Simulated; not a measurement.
V3Si: response to strain

Start from V3Si in the A15 (Cr3Si type) structure (space group Pm-3n, No. 223).

```xyz
8
Lattice="4.7012 0.0000 0.0000 0.0000 4.7012 0.0000 0.0000 0.0000 4.7012" Properties=species:S:1:pos:R:3 pbc="T T T"
V      1.1753     0.0000     2.3506
V      3.5259     0.0000     2.3506
V      0.0000     2.3506     1.1753
V      0.0000     2.3506     3.5259
V      2.3506     1.1753     0.0000
V      2.3506     3.5259     0.0000
Si     0.0000     0.0000     0.0000
Si     2.3506     2.3506     2.3506
```

Cartesian axes are those of the cell as printed.

Strains are applied to the cell and any free atomic positions relax; under biaxial strain the out-of-plane vector relaxes too.

Method: PBE (plane waves to 420 eV, PAW, without spin-orbit coupling).

Notes on the quantities. pressure: mean of the normal stresses, compression positive; energy relative to the base: free energy F.

```csv
change,space group,shortest interatomic distance,pressure,energy relative to the base
base,Pm-3n (No. 223),2.351 Å,0.0 GPa,0 meV/atom
"biaxial strain −1.79 %, plane normal [001], relaxed out of plane",P4_2/mmc (No. 131),2.235 Å,3.3 GPa,+6.0 meV/atom
"biaxial strain −1.25 %, plane normal [110], relaxed out of plane",Cccm (No. 66),…,…,…
isotropic strain −3.53 %,Pm-3n (No. 223),2.268 Å,25.7 GPa,+97 meV/atom
isotropic strain +4.11 %,Pm-3n (No. 223),2.447 Å,-18.2 GPa,+105 meV/atom
uniaxial strain ε_zz = −1.10 %,P4_2/mmc (No. 131),2.324 Å,2.2 GPa,+1.2 meV/atom
tensor shear ε_yz = −0.51 %,Cccm (No. 66),2.350 Å,0.0 GPa,+0.3 meV/atom
```

Complete the table.


- biaxial strain −1.25 %, plane normal [110], relaxed out of plane, shortest interatomic distance: 2.321 Å
- biaxial strain −1.25 %, plane normal [110], relaxed out of plane, pressure: 2.6 GPa
- biaxial strain −1.25 %, plane normal [110], relaxed out of plane, energy relative to the base: +3.6 meV/atom

Without a gap, meshes like the base's 10×10×10 leave anisotropic stresses uncertain by several tenths of a GPa, and small strain energies with them. Whether these cells are dynamically stable was not tested. Seeded moments were not kept for the base. All final runs are without spin polarisation.

The program is an electronic-structure code.
